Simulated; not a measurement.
**CsSnBr3, response to strain**

The reference is CsSnBr3 in the cubic perovskite structure (space group Pm-3m, No. 221).

```
CsSnBr3
1.0
    5.76446     0.00000     0.00000
    0.00000     5.76446     0.00000
    0.00000     0.00000     5.76446
Cs Sn Br
1 1 3
Direct
  0.00000   0.00000   0.00000
  0.50000   0.50000   0.50000
  0.00000   0.50000   0.50000
  0.50000   0.50000   0.00000
  0.50000   0.00000   0.50000
```

Cartesian axes are those of the cell as printed.

Strains are applied to the cell and any free atomic positions relax; under biaxial strain the out-of-plane vector relaxes too.

Levels (PAW, earlier PAW set): PBEsol (420 eV, spin-orbit coupling left out); PBEsol+SOC (420 eV, spin-orbit coupling included); HSE06 (420 eV, spin-orbit coupling left out).

Band gaps by level, all at the geometries relaxed with PBEsol:

```tsv
case	PBEsol	PBEsol+SOC	HSE06
base	0.22 eV	0.13 eV	0.69 eV
biaxial strain +4.27 %, plane normal [001], relaxed out of plane	0.46 eV	0.18 eV	0.98 eV
uniaxial strain ε_zz = −4.13 %	zero	0.20 eV	–
tensor shear ε_yz = +1.99 %	0.16 eV	0.14 eV	0.63 eV
```

Single points use the geometry relaxed with PBEsol. HSE06 gaps are upper bounds (no full band path). A case with no gap was solved on a k-mesh chosen for an insulator, which is coarse for it. The spin-orbit shifts are approximate. Spin-orbit coupling lowers the Sn p conduction band by more than the small PBEsol gap, so the PBEsol+SOC gaps of the base, uniaxial and shear cases are most likely inverted (band edges swapped), an artefact of PBEsol's too small gap; they can't be compared with the ordinary gap under biaxial strain as if they were of one kind. No phonon test of stability was made. The runs without spin-orbit coupling are not spin-polarised. Many cubic perovskites are stable only at high temperature; tilts and polar distortions were not tested. A zero or small gap of CsSnBr3 can be the functional's error rather than a property of the material.
